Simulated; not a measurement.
Starting geometry of a relaxation of a model of amorphous Si66N88 on silicon (001), as a relaxation without the moments of this run left it. It is a model cell: composition and starting density were chosen by hand.

```
CELL_PARAMETERS angstrom
     11.60362     0.00000     0.00000
      0.00000    11.60362     0.00000
      0.00000     0.00000    25.17703
ATOMIC_POSITIONS crystal
  Si 0.17660 0.95539 0.99906
  Si 0.16511 0.34434 0.00680
  Si 0.18263 0.67429 0.01180
  Si 0.51554 0.98386 0.00803
  Si 0.47734 0.38072 0.00975
  Si 0.50269 0.69863 0.00208
  Si 0.83637 0.98016 0.01122
  Si 0.77730 0.36038 0.00549
  Si 0.82698 0.63832 0.02072
  Si 0.00860 0.96662 0.05908
  Si 0.94440 0.29952 0.05180
  Si 0.00783 0.65296 0.05976
  Si 0.33863 0.98960 0.05635
  Si 0.32720 0.32025 0.06360
  Si 0.34675 0.66949 0.06509
  Si 0.67258 0.02625 0.06239
  Si 0.63438 0.36688 0.07019
  Si 0.65771 0.67736 0.06744
  Si 0.98584 0.14529 0.10973
  Si 0.99159 0.47665 0.10712
  Si 0.01085 0.81477 0.11752
  Si 0.33456 0.15569 0.11439
  Si 0.33480 0.49501 0.11571
  Si 0.34128 0.83544 0.11835
  Si 0.65514 0.18793 0.11600
  Si 0.65683 0.52057 0.12675
  Si 0.66705 0.85437 0.11617
  Si 0.15911 0.16907 0.16074
  Si 0.15770 0.50377 0.16227
  Si 0.17438 0.83995 0.17144
  Si 0.49689 0.17342 0.17236
  Si 0.49000 0.50750 0.17719
  Si 0.50351 0.85042 0.17444
  Si 0.82417 0.16157 0.16705
  Si 0.83327 0.50093 0.17199
  Si 0.83890 0.83091 0.16604
  Si 0.16523 0.01588 0.22078
  Si 0.17669 0.33758 0.21418
  Si 0.15504 0.66969 0.22020
  Si 0.48923 0.01741 0.23078
  Si 0.51761 0.33795 0.22761
  Si 0.49169 0.67911 0.22582
  Si 0.82874 0.99397 0.21962
  Si 0.83735 0.32494 0.22226
  Si 0.82742 0.67408 0.22490
  Si 0.99919 0.01477 0.27294
  Si 0.01083 0.33441 0.26882
  Si 0.99383 0.68381 0.27899
  Si 0.31892 0.04095 0.28425
  Si 0.34292 0.33594 0.27070
  Si 0.31703 0.68166 0.27431
  Si 0.66259 0.96967 0.27231
  Si 0.68466 0.33389 0.28681
  Si 0.66021 0.65924 0.28015
  Si 0.02323 0.17572 0.33003
  Si 0.99321 0.50067 0.31955
  Si 0.00497 0.86090 0.33237
  Si 0.39070 0.13749 0.37440
  Si 0.36274 0.51348 0.32230
  Si 0.29061 0.85272 0.32761
  Si 0.66143 0.22922 0.37013
  Si 0.77258 0.50605 0.31944
  Si 0.57804 0.82187 0.32443
  Si 0.20965 0.23367 0.35903
  Si 0.18937 0.44197 0.36181
  Si 0.12034 0.80101 0.43392
  Si 0.55068 0.32503 0.44227
  Si 0.51675 0.57246 0.39961
  Si 0.50076 0.84545 0.41790
  Si 0.89787 0.14724 0.40364
  Si 0.74868 0.58493 0.40418
  Si 0.86330 0.85374 0.43852
  Si 0.00998 0.88007 0.70407
  Si 0.14213 0.99438 0.79310
  Si 0.53599 0.52841 0.88020
  Si 0.67342 0.25797 0.54549
  Si 0.73837 0.97203 0.35889
  Si 0.03691 0.63081 0.72953
  Si 0.10163 0.43573 0.80513
  Si 0.93713 0.71712 0.91149
  Si 0.51986 0.25177 0.81153
  Si 0.16918 0.08647 0.68787
  Si 0.91962 0.62357 0.46539
  Si 0.04975 0.82607 0.82147
  Si 0.40699 0.26171 0.52848
  Si 0.80020 0.93198 0.85628
  Si 0.31128 0.46328 0.94729
  Si 0.86392 0.79400 0.55040
  Si 0.40670 0.38266 0.71089
  Si 0.18834 0.38686 0.55532
  Si 0.43572 0.69373 0.90852
  Si 0.83053 0.36376 0.58912
  Si 0.22971 0.71892 0.91785
  Si 0.45831 0.76620 0.62940
  Si 0.02737 0.15123 0.95229
  Si 0.18013 0.46759 0.66862
  Si 0.28943 0.96635 0.48641
  Si 0.42832 0.80680 0.72353
  Si 0.71510 0.79484 0.61361
  Si 0.70786 0.98803 0.53828
  Si 0.29257 0.59917 0.75191
  Si 0.65428 0.45050 0.77414
  Si 0.97387 0.45571 0.65186
  Si 0.47266 0.04234 0.58330
  Si 0.81186 0.36314 0.46107
  Si 0.89738 0.15805 0.52062
  Si 0.25532 0.61386 0.57804
  Si 0.14771 0.55655 0.47196
  Si 0.31929 0.82500 0.82865
  Si 0.77351 0.55497 0.92812
  Si 0.26855 0.90670 0.61696
  Si 0.82771 0.03703 0.64089
  Si 0.89857 0.51160 0.82556
  Si 0.47058 0.18080 0.93028
  Si 0.27658 0.19450 0.95936
  Si 0.72252 0.84018 0.96181
  Si 0.84986 0.10355 0.90116
  Si 0.38092 0.44657 0.82337
  Si 0.36544 0.72564 0.48228
  Si 0.34096 0.46926 0.46863
  Si 0.91514 0.25643 0.84478
  Si 0.08793 0.81669 0.61284
  Si 0.01477 0.57456 0.57222
  Si 0.21640 0.12186 0.56824
  Si 0.59713 0.21391 0.72189
  Si 0.38355 0.03753 0.76331
  Si 0.82494 0.06472 0.74986
  Si 0.25137 0.26772 0.74918
  Si 0.66667 0.31074 0.92138
  Si 0.61282 0.00902 0.76092
  Si 0.54115 0.90809 0.91035
  Si 0.03347 0.26730 0.62147
  Si 0.99148 0.26932 0.73207
  Si 0.61172 0.40022 0.64955
  Si 0.01892 0.97654 0.51618
  Si 0.53553 0.57848 0.68687
  Si 0.48717 0.85179 0.52732
  Si 0.51315 0.60031 0.56357
  N  0.21596 0.58712 0.95425
  N  0.24714 0.81964 0.46931
  N  0.77533 0.49208 0.79785
  N  0.36248 0.14362 0.55541
  N  0.23918 0.47771 0.60456
  N  0.22148 0.47368 0.42811
  N  0.06325 0.19053 0.67997
  N  0.40997 0.52978 0.71851
  N  0.54508 0.27353 0.97105
  N  0.51373 0.22332 0.39262
  N  0.36674 0.92186 0.56254
  N  0.52678 0.72417 0.68883
  N  0.18495 0.77538 0.85622
  N  0.00711 0.88277 0.46008
  N  0.78277 0.23669 0.88387
  N  0.81743 0.50375 0.98961
  N  0.38450 0.31709 0.78385
  N  0.50786 0.12489 0.77413
  N  0.90470 0.18119 0.77715
  N  0.48969 0.92892 0.74936
  N  0.73963 0.97894 0.79540
  N  0.64255 0.48594 0.70695
  N  0.21825 0.04687 0.62721
  N  0.56506 0.84453 0.97882
  N  0.98591 0.87945 0.56953
  N  0.91984 0.83254 0.85963
  N  0.29341 0.96530 0.80618
  N  0.19583 0.80876 0.97387
  N  0.56926 0.76803 0.58074
  N  0.63866 0.87297 0.38623
  N  0.51235 0.29903 0.67960
  N  0.52617 0.49185 0.81341
  N  0.74687 0.13075 0.52941
  N  0.56158 0.98172 0.52965
  N  0.12336 0.67977 0.58692
  N  0.16180 0.02886 0.51962
  N  0.28544 0.12915 0.73052
  N  0.91285 0.65287 0.53307
  N  0.73571 0.94637 0.60500
  N  0.16542 0.08398 0.95751
  N  0.06292 0.65792 0.44482
  N  0.82701 0.70879 0.42878
  N  0.79593 0.89004 0.50043
  N  0.78921 0.70573 0.95650
  N  0.63209 0.30138 0.77428
  N  0.54348 0.27642 0.50945
  N  0.11925 0.30330 0.77317
  N  0.44147 0.83209 0.87405
  N  0.98941 0.15980 0.88520
  N  0.47258 0.45201 0.44043
  N  0.18098 0.59694 0.70677
  N  0.14414 0.84218 0.36669
  N  0.38224 0.66661 0.59604
  N  0.88465 0.96845 0.70275
  N  0.87537 0.59232 0.88265
  N  0.54657 0.52018 0.62197
  N  0.03872 0.26869 0.99793
  N  0.12036 0.97395 0.72432
  N  0.31086 0.36311 0.51436
  N  0.26775 0.35513 0.69424
  N  0.69390 0.30709 0.61299
  N  0.68643 0.88234 0.89640
  N  0.87669 0.90999 0.37243
  N  0.45788 0.69190 0.42985
  N  0.36273 0.85380 0.66469
  N  0.98076 0.38882 0.84414
  N  0.85268 0.49940 0.44205
  N  0.34695 0.73609 0.77195
  N  0.76311 0.37014 0.52515
  N  0.89457 0.07923 0.96630
  N  0.15350 0.25394 0.57895
  N  0.43588 0.84395 0.35191
  N  0.39866 0.46068 0.89141
  N  0.22933 0.33641 0.94142
  N  0.68913 0.09729 0.71441
  N  0.02189 0.77349 0.75457
  N  0.54151 0.23882 0.87622
  N  0.65648 0.46770 0.90999
  N  0.02004 0.55413 0.78736
  N  0.28452 0.59730 0.50407
  N  0.32044 0.19996 0.30669
  N  0.75474 0.11351 0.38344
  N  0.92564 0.24991 0.57532
  N  0.24939 0.50436 0.80408
  N  0.50709 0.03705 0.94111
  N  0.90357 0.23992 0.45881
  N  0.08483 0.47904 0.52356
  N  0.69132 0.33186 0.42108
```

All values below come from PBE, scalar-relativistic without spin-orbit coupling (plane waves to 420 eV, PAW). Sampling: the zone centre alone; Fermi-Dirac width 0.01 eV; collinear spin, started from moments on atoms (at the end a net moment of 0.0 μB, with unpaired spins of both signs, a broken-symmetry state; no other order was tried). The cell may change along c alone.

Cut-offs for bonds: Si-Si 2.60 Å, Si-N 2.24 Å, N-N 1.70 Å. Two cations that share two anions don't count as bonded, nor two that share one unless they lie closer than Si-Si 2.38 Å.

Problem. What does the relaxation do?

Solution. The energy falls by less than 1 meV/atom in 9 steps, and the largest force component goes from 0.51 to 0.024 eV/Å. The calculation finished and met its thresholds. The volume changes by -0.1 %, to 3387.4 Å³ (the energy change holds a step of up to some meV/atom where a fresh plane-wave basis is taken at the new cell). Stress components of up to 2.7 GPa stay. Mean coordination at one set of cut-offs (Si counts both Si and N neighbours; crystal and film together): Si 3.82 to 3.82, N 3.08 to 3.08.

Problem. Which 12 atoms move most, and how (Å, apart from the cell's own change and a common shift)?

Solution. 
| atom | dx | dy | dz |
|---|---|---|---|
| Si99 | -0.05 | 0.02 | -0.10 |
| Si137 | -0.02 | 0.03 | -0.05 |
| Si70 | 0.03 | -0.01 | 0.04 |
| N201 | -0.02 | -0.04 | -0.01 |
| N177 | -0.04 | 0.00 | 0.01 |
| N185 | 0.02 | -0.01 | 0.03 |
| N167 | -0.02 | 0.00 | -0.03 |
| N150 | 0.02 | 0.01 | -0.03 |
| Si97 | -0.02 | 0.00 | -0.03 |
| N152 | -0.03 | -0.02 | 0.01 |
| Si69 | 0.02 | -0.02 | 0.02 |
| N220 | 0.02 | -0.01 | 0.03 |
